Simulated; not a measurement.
Step 2 of the relaxation of Y on the Zr site + O vacancy in monoclinic ZrO2, charge 0: positions (Å) and forces (eV/Å). The numbers are results of PBE, PAW (plane waves to 420 eV), not measurements. 2×2×2 shifted k-points, spin-polarised from a moment of 1 μB. The relaxation began from the geometry relaxed at the charge before, with small random moves.

```
95
Lattice="10.3787 0.0000 -0.0063 0.0000 10.4835 0.0000 -1.8006 0.0000 10.6059" Properties=species:S:1:pos:R:3:forces:R:3 pbc="T T T"
Y      1.2616     0.1694     1.1605   -0.2767    0.3468   -0.8940
Zr     0.7865     2.3957     3.7528    0.0812    0.2873    0.2203
Zr     3.4923     2.8299     1.5260   -0.0101   -0.0015    0.0349
Zr     3.0557     4.9945     4.1921   -0.1383   -0.0501   -0.0923
O     -0.4452     0.9284     4.5170    0.0308   -0.1257   -0.0307
O     -0.0151     1.7988     1.9020    0.3420   -0.3309   -0.0066
O      1.4504     3.8856     5.1732    0.0916    0.1113    0.1246
O      1.9186     3.9733     2.5404    0.0152   -0.0652   -0.1948
O      2.4196     1.2710     2.8306   -0.1500   -0.4595   -0.0343
O      2.9002     1.3484     0.0659    0.0997    0.4278    0.1306
O      4.2676     3.5031     3.4416    0.0506    0.1473    0.0996
O      4.7102     4.3204     0.7993    0.0266    0.0117   -0.0508
Zr     0.3177     0.2298     6.4044    0.2769    0.0917    0.2205
Zr    -0.0954     2.3632     9.0917   -0.3651   -0.1501   -0.0721
Zr     2.5959     2.8388     6.8479   -0.1007    0.0431   -0.1873
Zr     2.1160     5.0054     9.5021    0.2115   -0.0743   -0.1832
O     -1.3434     0.9171     9.8075   -0.2076    0.1891   -0.2986
O     -0.8723     1.7103     7.1538   -0.1685    0.0596    0.0925
O      0.5256     3.9091    10.4866    0.0988   -0.2055   -0.0163
O      1.0015     3.9560     7.8186    0.0620    0.0390    0.1761
O      1.4662     1.2672     8.0350    0.1153   -0.0425    0.2262
O      1.9231     1.3400     5.4343   -0.0561    0.0158    0.0375
O      3.3636     3.5375     8.7373   -0.0520   -0.0097    0.1083
O      3.8211     4.3183     6.0873    0.0183    0.0470   -0.0267
Zr     1.2425     5.4785     1.1120   -0.0287   -0.2479    0.2816
Zr     0.7667     7.6189     3.7790   -0.0842   -0.7952    0.3337
Zr     3.5653     8.0617     1.4906    0.3824   -0.2175   -0.1964
Zr     3.1026    10.3171     4.2494    0.3176    0.0858    0.3368
O     -0.4338     6.2025     4.5190   -0.3239   -0.2130    0.2198
O     -0.0152     6.9186     1.9086    0.2058    0.2424   -0.1018
O      1.4765     9.1475     5.1346   -0.0379   -0.1426   -0.6350
O      2.3673     6.5136     2.7807   -0.1882    0.6740   -0.2080
O      2.8376     6.5357     0.1168   -0.0432    0.3188    0.1059
O      4.1652     8.7827     3.3803   -0.1635    0.1093    0.1341
O      4.7257     9.5867     0.7489   -0.0646   -0.2248    0.2550
Zr     0.3394     5.4571     6.4334    0.1099   -0.1004   -0.0859
Zr    -0.1038     7.6298     9.0642    0.0465    0.1411   -0.2053
Zr     2.5948     8.0778     6.8073    0.1052    0.1091    0.1449
Zr     2.1614    10.2635     9.4530   -0.1548   -0.0093    0.0221
O     -1.3413     6.1916     9.8335   -0.0658   -0.0011    0.0236
O     -0.8955     6.9300     7.1661    0.0109    0.0317    0.0364
O      0.6197     9.1067    10.4296   -0.1050   -0.4398    0.4994
O      1.0146     9.1947     7.7795   -0.0262    0.0145   -0.0183
O      1.4693     6.5051     8.0687   -0.0155    0.0236    0.0458
O      1.9069     6.5540     5.4127    0.1225    0.3012    0.2176
O      3.3581     8.7526     8.7087    0.0150    0.0625    0.1068
O      3.8320     9.5805     6.1009    0.0487   -0.1000    0.1769
Zr     6.4346     0.2343     1.0956   -0.0510   -0.0766    0.0844
Zr     6.0046     2.3981     3.7504   -0.1882    0.1219    0.0805
Zr     8.7082     2.8455     1.5471   -0.2259    0.2497   -0.0426
Zr     8.2377     5.0186     4.1975   -0.0952   -0.2872    0.0249
O      4.7929     0.9075     4.5240    0.2221    0.1389    0.0742
O      5.1958     1.6946     1.8617    0.1817   -0.0335   -0.0638
O      6.6536     3.9075     5.1618   -0.0597   -0.0494    0.1364
O      7.0919     3.9692     2.5377    0.0671   -0.0327   -0.0952
O      7.5611     1.2684     2.7646    0.0781    0.0700    0.1257
O      8.0057     1.3505     0.1225    0.0754    0.0550    0.0194
O      9.4638     3.5659     3.4725   -0.1928    0.1014   -0.0138
O      9.8957     4.3656     0.8026   -0.0732   -0.0568   -0.0729
Zr     5.5753     0.2361     6.4464   -0.2504    0.0109   -0.1798
Zr     5.0732     2.3996     9.0675    0.1094    0.0622   -0.0469
Zr     7.7944     2.8539     6.8569   -0.0015    0.0508   -0.0182
Zr     7.3411     5.0221     9.4991   -0.0525   -0.1670   -0.0539
O      3.8741     0.9080     9.7883   -0.0069    0.0254   -0.0452
O      4.3201     1.7108     7.1518   -0.0685    0.0059    0.0191
O      5.7312     3.9174    10.4826    0.0726   -0.1015   -0.0792
O      6.1976     3.9701     7.8291   -0.0006   -0.0148   -0.0169
O      6.6567     1.2766     8.0763    0.0883    0.0507    0.0711
O      7.1388     1.3558     5.4374   -0.0327   -0.0697   -0.0661
O      8.5646     3.5584     8.7485    0.0290   -0.1076    0.0326
O      8.9944     4.3320     6.1026    0.1525    0.2026   -0.0762
Zr     6.4370     5.4460     1.1096   -0.1854   -0.0482   -0.0278
Zr     6.0096     7.6213     3.7920   -0.6489    0.3189   -0.2188
Zr     8.6715     8.0879     1.5358   -0.3995   -0.0264   -0.1901
Zr     8.2487    10.2724     4.1860   -0.5281   -0.0534   -0.0323
O      4.7409     6.1774     4.4949    0.1152   -0.0571    0.1228
O      5.1899     6.9594     1.8696    0.6033   -0.3885   -0.1374
O      6.6215     9.1408     5.1697    0.1792    0.0000    0.0400
O      7.0820     9.2069     2.5306    0.0257   -0.1024   -0.0012
O      7.5477     6.5062     2.8182   -0.1148    0.1599   -0.2095
O      7.9888     6.5742     0.1304    0.0730    0.1433    0.1074
O      9.4683     8.8319     3.3968    0.5429   -0.1181    0.1580
O      9.8301     9.4912     0.7400    0.1080    0.0043    0.0672
Zr     5.5264     5.4621     6.4245   -0.0627   -0.0257   -0.0795
Zr     5.0586     7.6219     9.0735   -0.0942    0.0244   -0.1212
Zr     7.7891     8.0862     6.8538   -0.1344   -0.0089    0.0432
Zr     7.3200    10.2366     9.4995    0.3184    0.2566    0.0054
O      3.8279     6.1569     9.8216    0.0424   -0.0106    0.0601
O      4.2946     6.9348     7.1508    0.0861   -0.0344    0.0077
O      5.6847     9.1329    10.4647    0.0355   -0.0683   -0.0057
O      6.2078     9.2129     7.8407   -0.0028   -0.1334   -0.0686
O      6.6573     6.5133     8.0801   -0.0342    0.0888    0.1152
O      7.0935     6.5905     5.4424    0.1143    0.0558   -0.0634
O      8.5831     8.8031     8.7189   -0.0028   -0.1649    0.0058
O      8.9873     9.5567     6.0906    0.1293    0.1166   -0.2482
```

The cell's energy here lies 0.33 eV above the relaxed end, reached after 6 steps.
